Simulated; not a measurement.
The reference is SrTe in the rock salt structure (space group Fm-3m, No. 225; a = 6.7190 Å). Axes: x, y, z lie along the cube axes.

The values are results of PBE (plane waves to 420 eV, PAW, no SOC), not measurements.

For the base:

- Band gap: 1.78 eV
- Electron mass: 1.3 mₑ along k, 0.26 mₑ across (at X)

Modification: tensile biaxial strain of 3.00 % in the plane normal to [001], as in epitaxy on a mismatched substrate; the out-of-plane cell vector and the atoms relax.

Question: Estimate the effect on the energy relative to the base.

Answer: The energy grows by 16 meV/atom.

Question: What does the calculation give for the band gap after the change?

Answer: The band gap rises by 0.093 eV to 1.88 eV.

Question: Predict the new electron mass.

Answer: The electron mass goes from 1.3 mₑ along k, 0.26 mₑ across (at X) to 1.3 mₑ along k, 0.28 mₑ across (at X).

Spin-orbit coupling, missing from the scalar runs, can matter with Te. Effective masses come from finite differences of ±0.01 Å⁻¹. Along k means along the line from Γ to the band edge. Stability against distortions was not tested.

The program is an electronic-structure code.
